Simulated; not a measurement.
How far to go with the k-point mesh: FeSi (R3, 8 atoms in the cell)

```yaml
crystal:
  lattice:
    - [4.46755, 0.00000, 0.00000]
    - [0.00000, 4.46755, 0.00000]
    - [0.00000, 0.00000, 4.46755]
  atoms:
    - { symbol: Fe, position: [0.86300, 0.63700, 0.36300] }
    - { symbol: Fe, position: [0.36300, 0.86300, 0.63700] }
    - { symbol: Fe, position: [0.14346, 0.14346, 0.14346] }
    - { symbol: Fe, position: [0.63700, 0.36300, 0.86300] }
    - { symbol: Si, position: [0.15700, 0.34300, 0.65700] }
    - { symbol: Si, position: [0.65700, 0.15700, 0.34300] }
    - { symbol: Si, position: [0.84300, 0.84300, 0.84300] }
    - { symbol: Si, position: [0.34300, 0.65700, 0.15700] }
```

Level of theory: PBE (plane waves, PAW).

Base settings: basis.ecutwfc = 30.9 Ry; kpoints.mp_grid.grid = 6 6 6; hamiltonian.xc = pbe; hamiltonian.pseudopotentials = {kind: paw} (the program's default PAW files); scf.occupations.method = fermi_dirac; scf.occupations.width = 0.0037 Ry.

The second cell is the first with its lattice scaled by 0.98.

Only quantities that move along the ladder and can be compared are tabulated.

The count of work is k-points × plane waves × bands × iterations; it is no time. Core times come from one kind of shared machine, to one figure; runs under 30 s give none.

The starting cell has typed, rounded lattice constants, without a prior relaxation at this level. Its lattice was rescaled by up to half a per cent. One atom was moved a little off its site on purpose. Spin polarisation is off. In the base run, with a pressure of about -3 GPa the cell is away from its equilibrium volume at this level. The program's pressure includes its estimate of the finite-basis (Pulay) stress.

Steps (kpoints.mp_grid.grid): 2 2 2; 3 3 3; 4 4 4; 5 5 5; 6 6 6; 7 7 7; 8 8 8; 9 9 9; 10 10 10; 11 11 11; 12 12 12; 13 13 13; 14 14 14; 16 16 16.

Q: What is the coarsest kpoints.mp_grid.grid that holds the energy of the compressed cell less the first within 0.5 meV/atom of the last step, with all finer ones?

A: 3 3 3, at 0.0087 of the last step's count of work; the step before is off by 2.8 meV/atom.

Q: What is the coarsest kpoints.mp_grid.grid that holds the pressure within 0.05 GPa of the last step, with all finer ones?

A: 3 3 3, at 0.0087 of the last step's count of work; the step before is off by 0.66 GPa.

Q: What is the coarsest kpoints.mp_grid.grid that holds the forces within 0.005 eV/Å of the last step, with all finer ones?

A: 4 4 4, at 0.020 of the last step's count of work; the step before is off by 0.016 eV/Å.

| kpoints.mp_grid.grid | free energy less the last step's (meV/atom) | energy of the compressed cell less the first (meV/atom) | pressure (GPa) | largest difference of a force vector from the last step's (eV/Å) | count of work / last | core time / last (rough) |
|---|---|---|---|---|---|---|
| 2 2 2 | -3.57 | 17.45 | -2.84 | 0.040 | 0.0058 | – |
| 3 3 3 | -4.88 | 14.48 | -3.54 | 0.016 | 0.0087 | – |
| 4 4 4 | -0.47 | 14.63 | -3.50 | 0.004 | 0.020 | – |
| 5 5 5 | 0.04 | 14.65 | -3.50 | 0.001 | 0.033 | – |
| 6 6 6 | 0.05 | 14.67 | -3.50 | 0.001 | 0.058 | – |
| 7 7 7 | 0.01 | 14.66 | -3.50 | 0.000 | 0.087 | – |
| 8 8 8 | 0.00 | 14.67 | -3.50 | 0.000 | 0.13 | 0.1 |
| 9 9 9 | 0.00 | 14.67 | -3.50 | 0.000 | 0.18 | 0.3 |
| 10 10 10 | 0.00 | 14.66 | -3.50 | 0.000 | 0.25 | 0.2 |
| 11 11 11 | 0.00 | 14.67 | -3.50 | 0.000 | 0.33 | 0.2 |
| 12 12 12 | 0.00 | 14.66 | -3.50 | 0.000 | 0.43 | 0.4 |
| 13 13 13 | 0.00 | 14.66 | -3.50 | 0.000 | 0.54 | 0.4 |
| 14 14 14 | 0.00 | 14.67 | -3.50 | 0.000 | 0.67 | 0.7 |
| 16 16 16 | 0.00 | 14.66 | -3.50 | 0.000 | 1.0 | 1 |

The energy difference between the two cells stays within 1 meV/atom of the last step's from 3 3 3 on, the total only from 4 4 4 on: much of the error is common to both cells and cancels.

Keys are those of the program.
